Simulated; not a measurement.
Here is the system:

Host crystal: anatase TiO2, with a band gap (PBE, scalar-relativistic without spin-orbit coupling).

End structure of NH3 on the 1x1 (101) surface of anatase TiO2 (cut with top plane O), one in a 2x1 cell, started at the site 'top O':

```yaml
crystal:
  lattice:
    - [7.59752, 0.00000, 0.00000]
    - [1.89938, 5.20899, 0.00000]
    - [0.00000, 0.00000, 28.50000]
  atoms:
    - { symbol: O, position: [0.14089, 0.43645, 0.33526] }
    - { symbol: O, position: [0.64089, 0.43645, 0.33526] }
    - { symbol: Ti, position: [0.06428, 0.74287, 0.36727] }
    - { symbol: Ti, position: [0.56428, 0.74287, 0.36727] }
    - { symbol: O, position: [0.28898, 0.84409, 0.35911] }
    - { symbol: O, position: [0.78898, 0.84409, 0.35911] }
    - { symbol: O, position: [0.46828, 0.12690, 0.38395] }
    - { symbol: O, position: [0.96828, 0.12690, 0.38395] }
    - { symbol: Ti, position: [0.19890, 0.20438, 0.38398] }
    - { symbol: Ti, position: [0.69890, 0.20438, 0.38398] }
    - { symbol: O, position: [0.11103, 0.55589, 0.41952] }
    - { symbol: O, position: [0.61103, 0.55589, 0.41952] }
    - { symbol: O, position: [0.21927, 0.12291, 0.45736] }
    - { symbol: O, position: [0.71927, 0.12291, 0.45736] }
    - { symbol: Ti, position: [0.13615, 0.45746, 0.48916] }
    - { symbol: Ti, position: [0.63421, 0.46123, 0.48964] }
    - { symbol: O, position: [0.36498, 0.53962, 0.49148] }
    - { symbol: O, position: [0.86480, 0.54164, 0.49076] }
    - { symbol: O, position: [0.04286, 0.83085, 0.50877] }
    - { symbol: O, position: [0.54190, 0.83032, 0.50903] }
    - { symbol: Ti, position: [0.27183, 0.90984, 0.51155] }
    - { symbol: Ti, position: [0.77346, 0.90960, 0.50972] }
    - { symbol: O, position: [0.18675, 0.24909, 0.54240] }
    - { symbol: O, position: [0.68899, 0.24968, 0.54243] }
    - { symbol: O, position: [0.29438, 0.81957, 0.58241] }
    - { symbol: O, position: [0.79533, 0.81975, 0.57956] }
    - { symbol: Ti, position: [0.20862, 0.16665, 0.61452] }
    - { symbol: Ti, position: [0.70628, 0.17364, 0.61442] }
    - { symbol: O, position: [0.43666, 0.25401, 0.61475] }
    - { symbol: O, position: [0.93860, 0.24730, 0.61559] }
    - { symbol: O, position: [0.11356, 0.53473, 0.64025] }
    - { symbol: O, position: [0.62062, 0.53005, 0.64061] }
    - { symbol: Ti, position: [0.34188, 0.62894, 0.63734] }
    - { symbol: Ti, position: [0.84272, 0.63317, 0.63162] }
    - { symbol: O, position: [0.26799, 0.95188, 0.66619] }
    - { symbol: O, position: [0.76172, 0.94097, 0.66410] }
    - { symbol: N, position: [0.38012, 0.44914, 0.71222] }
    - { symbol: H, position: [0.51096, 0.41964, 0.72526] }
    - { symbol: H, position: [0.28368, 0.56334, 0.73499] }
    - { symbol: H, position: [0.36206, 0.27440, 0.71036] }
```

Set-up: 40 atoms, 9.4 Å thick at the start under the adsorbate (thin: gaps and levels are the slab's own); mesh 3x4x1; 0.01 eV smearing; dipole correction on; 14 atoms held, the rest relaxed; no symmetry held; no spin, no spin-orbit, no U, no dispersion correction. At the end it is bonded to Ti. In PBE it is, or lies within 0.03 eV of, the lowest of the starts that converged.

A negative adsorption energy means that the adsorbate is more stable on the surface than in its reference.

### Question
Give the adsorption energy against NH3(g) at the level PBE run with an electronic-structure code.

### Answer
-0.79 eV

### Question
Give the gap of the slab on its k-mesh at the level PBE.

### Answer
2.51 eV

### Question
What change of the step from the bottom to the top vacuum level, against the clean slab does PBE give?

### Answer
-1.94 eV

### Question
Give the highest filled level below the top vacuum level at the level PBE.

### Answer
5.53 eV
